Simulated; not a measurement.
Take GaAs in the zinc blende structure (space group F-43m, No. 216; a = 5.746 Å) as the base. Axes: x, y, z lie along the cube axes.

All numbers come from an electronic-structure code, PBE, PAW, cutoff 420 eV, without spin-orbit coupling.

Perturbation: biaxial strain +0.42 %, plane normal [111], relaxed out of plane (Cartesian); in-plane vectors clamped, the third vector and the atoms free.

**Question.** Predict the new out-of-plane strain.

**Answer.** The out-of-plane strain is -0.17 %.

**Question.** What happens to the in-plane stress?

**Answer.** The mean in-plane stress (compression positive) amounts to -0.6 GPa.

**Question.** Predict the new energy relative to the base.

**Answer.** The energy increases by 0.4 meV/atom.

Stability against distortions was not tested.
